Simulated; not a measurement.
Surface energy of the (110) face (lowest termination tried) of zinc-blende InN (metastable phase) at several levels of theory

No measured value is used here.

```json
[
 {"level (code)": "PBE", "value (J/m²)": "?"},
 {"level (code)": "PBEsol", "value (J/m²)": "1.46"},
 {"level (code)": "r²SCAN", "value (J/m²)": "1.53"}
]
```

**Question.** Some entries are withheld; supply them.

**Answer.** 
- PBE, value (J/m²): 1.27

Computed faces are unreconstructed. Each level is taken at its own relaxed cell. The program's density-functional and Hartree–Fock values are scalar-relativistic unless marked +SOC, with PAW data made under PBE.
